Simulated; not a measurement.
## Cs2AgBiBr6: energy against volume

Cs2AgBiBr6 (Fm-3m, 33.242 Å³/atom and stress up to 0.01 GPa in the relaxed cell, cube axes along x, y and z) under an equal strain ε along all three axes. LDA in a plane-wave DFT program (PAW, default set), 420 eV, 5×5×5 Γ-centred mesh, Fermi-Dirac smearing 0.05 eV; ions are relaxed, or left where forces stay under 0.02 eV/Å, within the symmetry of each cell. Against the start cell, which lies near the measured one, the relaxed cell differs by -6.2 % in volume; the values below rest on it.

Here V stands for volume and E for E less E0.

| volume (Å³/atom) | E less E0 (meV/atom) | pressure (GPa) |
|---|---|---|
| 30.3387 | ? | ? |
| 31.0479 | 17.07 | 2.69 |
| 31.7681 | 7.32 | 1.68 |
| 32.4993 | 1.74 | 0.78 |
| 33.2416 | 0.00 | -0.01 |
| 33.9952 | 1.72 | -0.71 |
| 34.7601 | 6.58 | -1.32 |
| 35.5363 | 14.27 | -1.85 |

Task: Using the third-order Birch-Murnaghan form, a cubic in V^(-2/3), estimate the missing E at V = 30.3387 from the other rows, showing the fit.

Result: With u = V^(-2/3) - 0.0968, the rows have u = 0.0044306, 0.0028948, 0.0013938, -0.0000735, -0.0015083, -0.0029114, -0.0042836. Least squares gives E = 0.004 + 92.0·u + 823499·u² + 5703261·u³. Residuals (row less fit): -0.003, 0.011, -0.007, -0.002, 0.001, 0.004, -0.002; standard error 0.008 (degrees of freedom: 3). Its minimum lies at u = -0.0000559, so V0 = (0.0967441)^(-3/2) = 33.23. There d²E/du² = 1645000 and d³E/du³ = 3.422e7, so B0 = (4/9) × 33.23^(-7/3) × 1645000 × 0.160218 = 33.0 GPa (the last factor turns the table's units into GPa), and B0' = 4 + (2/3) × 0.0967441 × (3.422e7)/1645000 = 5.3. B0' rests on the cubic coefficient alone and has a standard error of 0.1 from these residuals. At the withheld row, u = 0.0060021, so E = 0.004 + 92.0 × 0.0060021 + 823499 × 0.0060021² + 5703261 × 0.0060021³ = 31.456 meV/atom. The calculation gives 31.42 meV/atom, 0.036 meV/atom below the prediction (0.1 % of the range of E in the table). The row lies outside the fitted rows, so this is an extrapolation. From the scatter of the fitted rows alone, a prediction at this place has a standard error of 0.027 meV/atom, so the miss is 1.3 times that.

The primitive cell can neither tilt nor turn polar against its symmetry, as such crystals can under strain. The start is a measured cell from the literature; how it stands against other phases or cation orders wasn't checked. Spin-orbit coupling is left out, which can shift these values for the heavy elements here. Other structures, which can take over under pressure, weren't tried. The same form fitted to the pressure column gives B0' = 5.3; series where the two differ by over 0.4 aren't shown. Rows are the converged runs of the series near zero and its far end, less any whose ions stayed unrelaxed beside relaxed ones; series whose fitted rows scatter by over a few per cent of the range, as at a crossing or softening among them, aren't shown in this form.
